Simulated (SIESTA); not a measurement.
# A self-consistent single point of CdSe (P6_3mc, 4 atoms in the cell) with SIESTA

Method: GGA PBE, numerical atomic orbitals DZP, PseudoDojo PBE standard norm-conserving potentials (rewritten from UPF to PSML) in SIESTA.

Input:

```
# files in the folder: Cd.psml Se.psml (PseudoDojo PBE standard)
SystemName  CdSe
SystemLabel CdSe

NumberOfAtoms                4
NumberOfSpecies              2
%block ChemicalSpeciesLabel
  1 48 Cd
  2 34 Se
%endblock ChemicalSpeciesLabel
LatticeConstant              1.0 Bohr
%block LatticeVectors
     8.179246783    0.000000000    0.000000000
    -4.089624336    7.083434288    0.000000000
     0.000000000    0.000000000   13.342925308
%endblock LatticeVectors
AtomicCoordinatesFormat      Ang
%block AtomicCoordinatesAndAtomicSpecies
     2.164137497    1.249462751    3.530032961  1
    -0.000002497    2.498929249    7.060418961  1
     2.164137497    1.249462751    6.184600803  2
    -0.000002497    2.498929249    2.654214803  2
%endblock AtomicCoordinatesAndAtomicSpecies

XC.functional                GGA
XC.authors                   PBE
PAO.BasisSize                DZP
PAO.EnergyShift              0.01 Ry
MeshCutoff                   300 Ry
%block kgrid.MonkhorstPack
    5   0   0  0.0
    0   5   0  0.0
    0   0   3  0.0
%endblock kgrid.MonkhorstPack
OccupationFunction           FD
ElectronicTemperature        116.05 K

MaxSCFIterations             150
SCF.Mixer.Method             Pulay
SCF.Mixer.Weight             0.1
SCF.Mixer.History            8
SCF.DM.Tolerance             1.0E-05
Diag.ParallelOverK           true
WriteForces                  true
```

The program printed (abridged):

```
reinit: Reading from file input.fdf

reinit: System Name: CdSe
reinit: System Label: CdSe

coor:   Atomic-coordinates input format  =     Cartesian coordinates
coor:                                          (in Angstroms)

siesta: Atomic coordinates (Bohr) and species
siesta:      4.08963   2.36114   6.67080  1        1
siesta:     -0.00000   4.72229  13.34226  1        2
siesta:      4.08963   2.36114  11.68720  2        3
siesta:     -0.00000   4.72229   5.01574  2        4

siesta: System type = bulk

initatomlists: Number of atoms, orbitals, and projectors:      4    74    72

siesta: ******************** Simulation parameters ****************************
redata: Spin configuration                          = none
redata: Time-Reversal Symmetry                      = T
redata: Number of Atomic Species                    =        2
redata: Mesh Cutoff                                 =   300.0000 Ry
redata: Net charge of the system                    =     0.0000 |e|
redata: Min. number of SCF Iter                     =        0
redata: Max. number of SCF Iter                     =      150
redata: SCF convergence failure will abort job
redata: SCF mix quantity                            = Hamiltonian
redata: Mix DM or H after convergence               =   F
redata: Recompute H after scf cycle                 =   F
redata: Mix DM in first SCF step                    =   T
redata: No kicks to SCF
redata: DM Mixing Weight for Kicks                  =     0.5000
redata: Require Harris convergence for SCF          =   F
redata: Harris energy tolerance for SCF             =     0.000100 eV
redata: Require DM convergence for SCF              =   T
redata: DM tolerance for SCF                        =     0.000010
redata: Require EDM convergence for SCF             =   F
redata: EDM tolerance for SCF                       =     0.001000 eV
redata: Require H convergence for SCF               =   T
redata: Hamiltonian tolerance for SCF               =     0.001000 eV
redata: Require (free) Energy convergence for SCF   =   F
redata: (free) Energy tolerance for SCF             =     0.000100 eV
redata: Using DFT-D3 dispersion                     =   F
redata: Using Saved Data (generic)                  =   F
redata: Method of Calculation                       = Diagonalization
redata: Electronic Temperature                      =   116.0500 K
redata: Number of TDED substeps                     =        3
redata: Dynamics option                             = Single-point calculation
redata: Save all siesta data in one NC              =   F
redata: ***********************************************************************

%block SCF.Mixers
  Pulay
%endblock SCF.Mixers

%block SCF.Mixer.Pulay
  # Mixing method
  method pulay
  variant stable

  # Mixing options
  weight 0.1000
  weight.linear 0.1000
  history 8
%endblock SCF.Mixer.Pulay

DM_history_depth set to one: no extrapolation allowed by default for geometry relaxation
Size of DM history Fstack: 1
Total number of electrons:    72.000000
Total ionic charge:    72.000000

* ProcessorY, Blocksize:    1  64

* Orbital distribution balance (max,min):    74    74

 Kpoints in:           45 . Kpoints trimmed:           38

siesta: k-grid: Number of k-points = 38
siesta: k-points from Monkhorst-Pack grid
siesta: k-cutoff (effective) =    10.591 Ang
siesta: k-point supercell and displacements
siesta: k-grid:     5     0     0      0.000
siesta: k-grid:     0     5     0      0.000
siesta: k-grid:     0     0     3      0.000

diag: Algorithm                                     = D&C
diag: Parallel over k                               =   F
diag: Use parallel 2D distribution                  =   F
diag: Parallel block-size                           = 64
diag: Parallel distribution                         =     1 x     1
diag: Used triangular part                          = Lower
diag: Absolute tolerance                            =  0.100E-15
diag: Orthogonalization factor                      =  0.100E-05
diag: Memory factor                                 =  1.0000

superc: Internal auxiliary supercell:     3 x     3 x     3  =      27
superc: Number of atoms, orbitals, and projectors:    108   1998   1944

                        Single-point calculation

superc: Internal auxiliary supercell:     3 x     3 x     3  =      27
superc: Number of atoms, orbitals, and projectors:    108   1998   1944

outcell: Unit cell vectors (Ang):
        4.328271    0.000000    0.000000
       -2.164136    3.748392    0.000000
        0.000000    0.000000    7.060772

outcell: Cell vector modules (Ang)   :    4.328271    4.328271    7.060772
outcell: Cell angles (23,13,12) (deg):     90.0000     90.0000    120.0000
outcell: Cell volume (Ang**3)        :    114.5544
new_DM -- step:     1
Initializing Density Matrix...

Attempting to read DM from file... Failed...
DM filled with atomic data:

InitMesh: MESH = 40 x 40 x 80 = 128000
InitMesh: Mesh cutoff (required, used) =   300.000   314.725 Ry

stepf: Fermi-Dirac step function

        iscf     Eharris(eV)        E_KS(eV)     FreeEng(eV)     dDmax    Ef(eV) dHmax(eV)
   scf:    1   -16120.187592   -16131.141033   -16131.141033  1.420919 -3.212823 12.397257
   scf:    2   -16135.901732   -16133.631598   -16133.631598  0.095220 -3.070971  9.299045
   scf:    3   -16138.020171   -16136.609725   -16136.609725  0.276552 -3.276378  0.896906
   scf:    4   -16133.385264   -16135.303890   -16135.303890  0.190965 -3.009309  6.563350
   scf:    5   -16136.936234   -16136.596105   -16136.596105  0.247931 -3.802054  1.034163
   scf:    6   -16136.646963   -16136.625929   -16136.625929  0.027072 -3.629140  0.285122
   scf:    7   -16136.629510   -16136.627932   -16136.627932  0.005450 -3.595917  0.126808
   scf:    8   -16136.628635   -16136.628415   -16136.628415  0.004401 -3.567203  0.001924
mix: Pulay -- inversion failed, > SVD [rank/size] 4 / 7
   scf:    9   -16136.628413   -16136.628414   -16136.628414  0.000263 -3.568790  0.004811
   scf:   10   -16136.628415   -16136.628415   -16136.628415  0.000193 -3.567499  0.000896
   scf:   11   -16136.628415   -16136.628415   -16136.628415  0.000029 -3.567672  0.000121
   scf:   12   -16136.628415   -16136.628415   -16136.628415  0.000005 -3.567709  0.000018

SCF Convergence by DM+H criterion
max |DM_out - DM_in|         :     0.0000045379
max |H_out - H_in|      (eV) :     0.0000184461
SCF cycle converged after 12 iterations

Using DM_out to compute the final energy and forces

siesta: E_KS(eV) =           -16136.6284

siesta: E_KS - E_eggbox =    -16136.6284

siesta: Atomic forces (eV/Ang):
     1    0.000108   -0.000062    0.010464
     2   -0.000108    0.000062    0.010464
     3    0.000140   -0.000081    0.009803
     4   -0.000140    0.000081    0.009803
   Tot    0.000000   -0.000000    0.040533
   Max    0.010464
   Res    0.005854    sqrt( Sum f_i^2 / 3N )
   Max    0.010464    constrained

Stress tensor Voigt[x,y,z,yz,xz,xy] (kbar):      -11.35      -10.60      -10.34        0.00       -0.00        0.65
(Free)E + p*V (eV/cell)   -16135.8590
Target enthalpy (eV/cell)   -16136.6284

siesta: Program's energy decomposition (eV):
siesta: Ebs     =     -2600.975980
siesta: Eions   =     20645.114856
siesta: Ena     =      2100.190857
siesta: Ekin    =      7642.134395
siesta: Enl     =     -2671.975781
siesta: Eso     =         0.000000
siesta: Edftu   =         0.000000
siesta: DEna    =        75.646309
siesta: DUscf   =         2.113627
siesta: DUext   =         0.000000
siesta: Ex      =     -2501.028675
siesta: Ec      =      -138.594291
siesta: Exc     =     -2639.622966
siesta: Eharris =    -16136.628415
siesta: Etot    =    -16136.628415
siesta: FreeEng =    -16136.628415

siesta: Stress tensor (static) (eV/Ang**3):
siesta:    -0.007085    0.000408   -0.000000
siesta:     0.000408   -0.006613    0.000000
siesta:    -0.000000    0.000000   -0.006453

siesta: Cell volume =        114.554363 Ang**3

siesta: Pressure (static):
siesta:                Solid            Molecule  Units
siesta:           0.00007316          0.00007311  Ry/Bohr**3
siesta:           0.00671679          0.00671302  eV/Ang**3
siesta:          10.76147759         10.75544345  kBar
```

The run converged in 12 iterations.

The starting cell comes from a database of computed structures (which also holds hypothetical and non-ambient phases and stackings), without a prior relaxation at this level. Its lattice was rescaled by a random factor within 2.5 % of one. Values carry the incompleteness of an atom-centred basis.
